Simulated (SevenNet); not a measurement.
# AlB2-type AlB2

Computed with the machine-learned potential SevenNet-l3i5 (trained on PBE and PBE+U data).

Cell (relaxed at this level):

AlB$_{2}$ is taken in the hexagonal space group P6/mmm (No. 191), Pearson symbol hP3. Conventional cell: a = b = 3.0072 Å, c = 3.2784 Å, α = β = 90.00°, γ = 120.00°. Al on 1a has 12 B at 2.388 Å and 6 Al at 3.007 Å. B on 2d has 3 B at 1.736 Å and 6 Al at 2.388 Å. (Neighbours: up to the widest gap in distance over summed covalent radii, below 1.35, at either atom; cation-cation and far metal-metal contacts left out.)

```
Property       Result
------------  -------
bulk modulus  180 GPa
```

Measured, for comparison: bulk modulus 170 ± 1 GPa (300 K, not corrected to a static lattice, Al-deficient sample, Al0.89B2; as tabulated in Loa et al. (2002), arXiv:cond-mat/0206051). Computed (rounded) less measured: bulk modulus +6 %. A static lattice is as a rule a little smaller and stiffer than an uncorrected measurement, which narrows the difference in the bulk modulus and would widen misses of the other sign.

A machine-learned potential is trained on density-functional data: it inherits that level's misses and adds fitting errors of its own.
